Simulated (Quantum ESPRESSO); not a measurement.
# A short convergence ladder for Cs (Im-3m, 1 atom in the cell)

```yaml
crystal:
  lattice:
    - [-3.03475, 3.03475, 3.03475]
    - [3.03475, -3.03475, 3.03475]
    - [3.03475, 3.03475, -3.03475]
  atoms:
    - { symbol: Cs, position: [0.00000, 0.00000, 0.00000] }
```

Base method: PBEsol, PseudoDojo standard norm-conserving (PBESOL) pseudopotentials (plane waves; Quantum ESPRESSO).

Base settings: ecutwfc = 50 Ry; occupations = smearing; smearing = gauss; degauss = 0.0073499 Ry; potentials = {Cs: Cs.upf}; K_POINTS = automatic 8 8 8 0 0 0; conv_thr = 1e-08 Ry.

Core times come from one kind of shared machine, to one figure; runs under 30 s give none.

**The size of a vacancy's supercell**

On Cs (Im-3m, 2 atoms in the cell), and larger cells.

Steps: 2 x 1 x 1 supercell, one Cs atom taken out, nothing relaxed; 2 x 2 x 1 supercell, one Cs atom taken out, nothing relaxed; and so on, with the mesh thinned in proportion.

Only quantities that move along the ladder and can be compared are tabulated.

| atoms | unrelaxed vacancy energy (eV) | core time / last (rough) |
|---|---|---|
| 2 | 0.231 | 0.3 |
| 4 | 0.309 | 0.6 |
| 8 | 0.350 | 1 |

Smallest size that holds the unrelaxed vacancy energy within 0.1 eV of the last step, with all finer ones: 4; the step before is off by 0.12 eV. The last step, with 8 atoms, is itself a small cell in which the vacancy lies close to its images, and the energy is still rising there, so none of these values is shown to be converged for an isolated vacancy.

On the base run: the starting cell has typed, rounded lattice constants, without a prior relaxation at this level. Its lattice was rescaled by up to half a per cent.
